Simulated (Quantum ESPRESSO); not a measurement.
## A self-consistent single point of SrP4Na2O12 (P4/nbm, 38 atoms in the cell) with Quantum ESPRESSO

Level of theory: PBEsol, GBRV 1.5 ultrasoft (PBESOL) pseudopotentials (plane waves; Quantum ESPRESSO 7.5).

Input:

```fortran
&CONTROL
 calculation = 'scf'
 prefix = 'run'
 outdir = './tmp/'
 pseudo_dir = './'
 tprnfor = .true.
 tstress = .true.
/
&SYSTEM
 ibrav = 0
 nat = 38
 ntyp = 4
 ecutwfc = 40
 ecutrho = 200
 occupations = 'smearing'
 smearing = 'cold'
 degauss = 0.0073499
/
&ELECTRONS
 conv_thr = 1.0d-10
 mixing_beta = 0.7
/
ATOMIC_SPECIES
Sr    87.6200  sr_pbesol_v1.uspp.F.UPF
P     30.9738  p_pbesol_v1.5.uspp.F.UPF
Na    22.9898  na_pbesol_v1.5.uspp.F.UPF
O     15.9990  o_pbesol_v1.2.uspp.F.UPF
ATOMIC_POSITIONS {crystal}
Sr    0.0000000000    0.0000000000    0.5000000000
Sr    0.5000000000    0.5000000000    0.5000000000
P     0.2875500000    0.0000000000    0.0000000000
P     0.0000000000    0.2875500000    0.0000000000
P     0.7124500000    0.0000000000    0.0000000000
P     0.0000000000    0.7124500000    0.0000000000
P     0.2124500000    0.5000000000    0.0000000000
P     0.5000000000    0.2124500000    0.0000000000
P     0.7875500000    0.5000000000    0.0000000000
P     0.5000000000    0.7875500000    0.0000000000
Na    0.7500000000    0.7500000000    0.5000000000
Na    0.2500000000    0.7500000000    0.5000000000
Na    0.2500000000    0.2500000000    0.5000000000
Na    0.7500000000    0.2500000000    0.5000000000
O     0.3898000000    0.1102000000    0.1301000000
O     0.8898000000    0.3898000000    0.1301000000
O     0.6102000000    0.8898000000    0.1301000000
O     0.1102000000    0.6102000000    0.1301000000
O     0.3898000000    0.8898000000    0.8699000000
O     0.8898000000    0.6102000000    0.8699000000
O     0.6102000000    0.1102000000    0.8699000000
O     0.1102000000    0.3898000000    0.8699000000
O     0.9392000000    0.7866000000    0.2279000000
O     0.2134000000    0.9392000000    0.2279000000
O     0.0608000000    0.2134000000    0.2279000000
O     0.7866000000    0.0608000000    0.2279000000
O     0.9392000000    0.2134000000    0.7721000000
O     0.2134000000    0.0608000000    0.7721000000
O     0.0608000000    0.7866000000    0.7721000000
O     0.7866000000    0.9392000000    0.7721000000
O     0.5608000000    0.7134000000    0.7721000000
O     0.2866000000    0.5608000000    0.7721000000
O     0.4392000000    0.2866000000    0.7721000000
O     0.7134000000    0.4392000000    0.7721000000
O     0.5608000000    0.2866000000    0.2279000000
O     0.2866000000    0.4392000000    0.2279000000
O     0.4392000000    0.7134000000    0.2279000000
O     0.7134000000    0.5608000000    0.2279000000
K_POINTS {automatic}
2 2 3  0 0 0
CELL_PARAMETERS {bohr}
  18.8030640681     0.0000000000     0.0000000000
   0.0000000000    18.8030640681     0.0000000000
   0.0000000000     0.0000000000     9.5620784413
```

Output (repeated stretches shortened):

```
     Message from routine setup:
     using ibrav=0 with symmetry is DISCOURAGED, use correct ibrav instead
     G-vector sticks info
     --------------------
     sticks:   dense  smooth     PW     G-vecs:    dense   smooth      PW
     Sum        5629    4493   1237               161519   115547   16761

     bravais-lattice index     =            0
     lattice parameter (alat)  =      18.8031  a.u.
     unit-cell volume          =    3380.7227 (a.u.)^3
     number of atoms/cell      =           38
     number of atomic types    =            4
     number of electrons       =       240.00
     number of Kohn-Sham states=          144
     kinetic-energy cutoff     =      40.0000  Ry
     charge density cutoff     =     200.0000  Ry
     scf convergence threshold =      1.0E-10
     mixing beta               =       0.7000
     number of iterations used =            8  plain     mixing
     Exchange-correlation= SLA  PW   PSX  PSC
                           (   1   4  10   8   0   0   0)

     crystal axes: (cart. coord. in units of alat)
               a(1) = (   1.000000   0.000000   0.000000 )
               a(2) = (   0.000000   1.000000   0.000000 )
               a(3) = (   0.000000   0.000000   0.508538 )

     reciprocal axes: (cart. coord. in units 2 pi/alat)
               b(1) = (  1.000000  0.000000  0.000000 )
               b(2) = (  0.000000  1.000000  0.000000 )
               b(3) = (  0.000000  0.000000  1.966420 )

     ./sr_pbesol_v1.uspp.F.UPF
     Pseudo is Ultrasoft + core correction, Zval = 10.0
     Using radial grid of  883 points,  6 beta functions with:
     Q(r) pseudized with  6 coefficients,  rinner =    1.400   1.400   1.400
                                                       1.400   1.400

     ./p_pbesol_v1.5.uspp.F.UPF
     Pseudo is Ultrasoft + core correction, Zval =  5.0
     Using radial grid of  903 points,  6 beta functions with:
   [... lines left out ...]
        35        O      tau(  35) = (   0.5608000   0.2866000   0.1158959  )
        36        O      tau(  36) = (   0.2866000   0.4392000   0.1158959  )
        37        O      tau(  37) = (   0.4392000   0.7134000   0.1158959  )
        38        O      tau(  38) = (   0.7134000   0.5608000   0.1158959  )

     number of k points=     6  Marzari-Vanderbilt smearing, width (Ry)=  0.0073
                       cart. coord. in units 2pi/alat
        k(    1) = (   0.0000000   0.0000000   0.0000000), wk =   0.1666667
        k(    2) = (   0.0000000   0.0000000   0.6554734), wk =   0.3333333
        k(    3) = (   0.0000000  -0.5000000   0.0000000), wk =   0.3333333
        k(    4) = (   0.0000000  -0.5000000   0.6554734), wk =   0.6666667
        k(    5) = (  -0.5000000  -0.5000000   0.0000000), wk =   0.1666667
        k(    6) = (  -0.5000000  -0.5000000   0.6554734), wk =   0.3333333

     Dense  grid:   161519 G-vectors     FFT dimensions: (  90,  90,  45)

     Smooth grid:   115547 G-vectors     FFT dimensions: (  80,  80,  40)

     Initial potential from superposition of free atoms

     starting charge     239.9115, renormalised to     240.0000

     negative rho (up, down):  1.269E-01 0.000E+00
     Self-consistent Calculation

     iteration #  1     ecut=    40.00 Ry     beta= 0.70
     Davidson diagonalization with overlap
     ethr =  1.00E-02,  avg # of iterations =  3.8

     negative rho (up, down):  1.291E-01 0.000E+00

     total energy              =   -1417.14679814 Ry
     estimated scf accuracy    <       9.04989751 Ry

     iteration #  2     ecut=    40.00 Ry     beta= 0.70
     Davidson diagonalization with overlap
     ethr =  3.77E-03,  avg # of iterations =  3.2

     negative rho (up, down):  1.305E-01 0.000E+00

     total energy              =   -1419.18657784 Ry
     estimated scf accuracy    <      11.06553448 Ry

     iteration #  3     ecut=    40.00 Ry     beta= 0.70
     Davidson diagonalization with overlap
     ethr =  3.77E-03,  avg # of iterations =  2.0

     negative rho (up, down):  1.314E-01 0.000E+00

     total energy              =   -1421.23820620 Ry
     estimated scf accuracy    <       0.34661451 Ry

   [... 9 blocks of this kind left out ...]

     iteration # 13     ecut=    40.00 Ry     beta= 0.70
     Davidson diagonalization with overlap
     ethr =  7.10E-13,  avg # of iterations =  2.0

     negative rho (up, down):  1.322E-01 0.000E+00

     total energy              =   -1421.34949493 Ry
     estimated scf accuracy    <          1.1E-10 Ry

     iteration # 14     ecut=    40.00 Ry     beta= 0.70
     Davidson diagonalization with overlap
     ethr =  1.00E-13,  avg # of iterations =  4.2

     negative rho (up, down):  1.322E-01 0.000E+00
     End of self-consistent calculation

          k = 0.0000 0.0000 0.0000 ( 14439 PWs)   bands (ev):

   -44.9731 -44.9731 -44.9731 -44.9731 -28.1641 -28.1641 -18.0039 -17.9710
   -17.2204 -17.2204 -17.1187 -17.1082 -17.1082 -17.1031 -17.1025 -17.1025
   -17.1013 -17.0910 -17.0691 -17.0691 -17.0485 -17.0327 -16.9342 -16.9342
   [... 15 lines left out ...]

          k = 0.0000 0.0000 0.6555 ( 14471 PWs)   bands (ev):

   -44.9731 -44.9731 -44.9731 -44.9731 -28.1637 -28.1637 -18.0104 -17.9485
   -17.2164 -17.2164 -17.1367 -17.1367 -17.1098 -17.1040 -17.1008 -17.0987
   -17.0987 -17.0897 -17.0467 -17.0364 -16.9991 -16.9991 -16.9517 -16.9517
   [... 15 lines left out ...]

   [... 4 blocks of this kind left out ...]

     the Fermi energy is     6.2251 ev

!    total energy              =   -1421.34949493 Ry
     estimated scf accuracy    <          7.8E-13 Ry
     smearing contrib. (-TS)   =       0.00000000 Ry
     internal energy E=F+TS    =   -1421.34949493 Ry

     The total energy is F=E-TS. E is the sum of the following terms:
     one-electron contribution =    -702.50322514 Ry
     hartree contribution      =     467.37714093 Ry
     xc contribution           =    -316.33808765 Ry
     ewald contribution        =    -869.88532306 Ry

     convergence has been achieved in  14 iterations

     negative rho (up, down):  1.322E-01 0.000E+00

     Forces acting on atoms (cartesian axes, Ry/au):

     atom    1 type  1   force =     0.00000000    0.00000000    0.00000000
     atom    2 type  1   force =     0.00000000    0.00000000    0.00000000
     atom    3 type  2   force =     0.00128124    0.00000000   -0.00000000
     atom    4 type  2   force =     0.00000000    0.00128124    0.00000000
     atom    5 type  2   force =    -0.00128124   -0.00000000   -0.00000000
     atom    6 type  2   force =     0.00000000   -0.00128124    0.00000000
   [... 27 lines left out ...]
     atom   34 type  4   force =    -0.00125537    0.00176367   -0.00058546
     atom   35 type  4   force =    -0.00176367    0.00125537    0.00058546
     atom   36 type  4   force =     0.00125537    0.00176367    0.00058546
     atom   37 type  4   force =     0.00176367   -0.00125537    0.00058546
     atom   38 type  4   force =    -0.00125537   -0.00176367    0.00058546

     Total force =     0.014412     Total SCF correction =     0.000003

     negative rho (up, down):  1.322E-01 0.000E+00
          total   stress  (Ry/bohr**3)                   (kbar)     P=      -17.60
  -0.00012491   0.00000000   0.00000000          -18.37        0.00        0.00
   0.00000000  -0.00012491   0.00000000            0.00      -18.37        0.00
   0.00000000   0.00000000  -0.00010916            0.00        0.00      -16.06

   JOB DONE.
```

The run converged in 14 iterations.

The starting cell comes from a database of published, mostly measured structures (it also holds non-ambient and calculated ones), without a prior relaxation at this level. Its lattice was rescaled by a random factor within 2.5 % of one.

Cost on one core of a shared machine: roughly 10 min.
